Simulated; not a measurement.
**Effect of pressure 22.5 GPa on MgTe**

The reference is MgTe in the wurtzite structure (space group P6_3mc, No. 186; a = 4.509 Å, c = 7.338 Å).

Modification: cell and atoms relaxed at a pressure of 22.5 GPa.

Computed with Kohn–Sham DFT with the LDA functional, run with PAW and 420 eV plane waves, scalar-relativistic without spin-orbit coupling. k-mesh 9×9×5 (Γ-centred); smearing 0.05 eV (Fermi–Dirac).

```tsv
quantity	base	changed	shift
volume per atom	32.30 Å³	22.55 Å³	-9.745 Å³
density	3.90 g/cm³	5.59 g/cm³	+1.69 g/cm³
space group	P6_3mc (No. 186)	P6_3/mmc (No. 194)	–
shortest interatomic distance	2.757 Å	2.527 Å	-0.2291 Å
enthalpy H = E + PV relative to the base's energy	–	+3.65 eV/atom	–
band gap (an upper bound: an edge found on the path is not a true extremum; the base alone)	2.43 eV	0.67 eV	-1.76 eV
```

At 22.5 GPa the axis ratio c/a lies over 15 % from the base's, so the cell there is far from its starting form. Spin-orbit coupling, missing from the scalar runs, can matter with Te. Load acts through the strain it causes; cell and atoms are relaxed under it. Stability against distortions was not tested. Tetrahedral semiconductors of this kind turn to denser phases somewhere between about 1 and 50 GPa; those were not computed, so compressed cells here can lie past the real transition. Along this pressure series the structure jumps between pressure 9 GPa and pressure 15 GPa; cells beyond that are another form of it.
